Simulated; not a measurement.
ZnS under load (space group P6_3mc), PBEsol with spin-orbit coupling, rigid bands run with an electronic-structure code. Condition of this run: biaxial stress xx = yy = 2 GPa (compression positive) (the target of the relaxation). Band gap 2.14 eV, N_c = 1.97e18 cm⁻³ and N_v = 3.02e19 cm⁻³ at 300 K, conductivity masses along z (a = (3.74, 0.00, 0.00) Å; b = (-1.87, 3.24, 0.00) Å; c = (0.00, 0.00, 6.26) Å) of 0.159 mₑ (electrons) and 1.56 mₑ (holes). Take k_BT = 0.02585 eV.

Task: Find the intrinsic carrier density and the intrinsic Fermi level.

Result: n_i = √(N_c N_v) exp(−E_g/2k_BT) = 7.71e18 × exp(−41.39) = 8.2e0 cm⁻³. The level lies (k_BT/2) ln(N_v/N_c) = 35 meV from mid-gap (positive towards the conduction band). Each 0.1 eV added to the gap lowers n_i by a factor of 6.9.

Task: What built-in voltage has an abrupt junction with N_A = 1e16 and N_D = 1e17 cm⁻³, all dopants ionised?

Result: V_bi = E_g/e − (k_BT/e) ln(N_c N_v/(N_A N_D)) = 2.14 − 0.02585 × 10.99 = 1.86 V, for the computed gap.

Task: What thermal injection velocity √(2k_BT/πm) limits a ballistic channel along the direction named?

Result: 1.35e7 cm/s for electrons and 4.31e6 cm/s for holes, a ratio of √(m_h/m_e) = 3.13, for dilute carriers.

Rigid bands with the computed gap; masses take one relaxation time for all states.
